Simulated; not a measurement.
The parent structure is KTaO₃ in the cubic perovskite structure (space group Pm-3m, No. 221; a = 3.990 Å).

Structures relaxed with Kohn–Sham DFT with the r2SCAN functional, run with PAW and 500 eV plane waves, no SOC.

Base:

Simulated powder pattern, Co Kα, λ = 1.79026 Å (kinematic, ideal powder, no thermal factors, no anomalous dispersion; the 8 strongest lines at most, above 2 %, up to 2θ = 90°):

| 2θ (°) | I/Imax (%) | hkl |
|---|---|---|
| 25.93 | 70 | (100) |
| 36.99 | 100 | (110) |
| 45.73 | 7.9 | (111) |
| 53.32 | 31 | (200) |
| 60.22 | 31 | (210) |
| 66.67 | 39 | (211) |
| 78.77 | 19 | (220) |
| 84.60 | 16 | (221) |

It is then changed as follows: S replaces 16.7 % of the O, ordered in a cell of 10 atoms (starting symmetry P4/mmm) and fully relaxed.

Starting cell:

```xyz
10
Lattice="-4.1573 0.0000 0.0000 0.0000 -4.1573 0.0000 0.0000 0.0000 8.3146" Properties=species:S:1:pos:R:3 pbc="T T T"
K      0.0000     0.0000     0.0000
K      0.0000     0.0000     4.1573
Ta    -2.0786    -2.0786     2.0786
Ta    -2.0786    -2.0786     6.2359
O      0.0000    -2.0786     2.0786
O      0.0000    -2.0786     6.2359
O     -2.0786    -2.0786     0.0000
S     -2.0786    -2.0786     4.1573
O     -2.0786     0.0000     2.0786
O     -2.0786     0.0000     6.2359
```

Q: How do the reflections move or split?

A: 
Simulated powder pattern, Co Kα, λ = 1.79026 Å (kinematic, ideal powder, no thermal factors, no anomalous dispersion; the 8 strongest lines at most, above 2 %, up to 2θ = 90°):

```csv
2θ (°),I/Imax (%),hkl
23.17,35,(002)
25.83,84,(100)
34.97,100,(102)
36.85,58,(110)
53.10,35,(200)
59.97,19,(210)
61.47,19,(114)
65.18,36,(212)
```

The indices refer to each structure's own conventional cell; one index is shown for lines that coincide. The space group is now P4/mmm (No. 123).

These are small ordered cells, not random alloys; other orderings at the same x differ. No phonon test of stability was made.
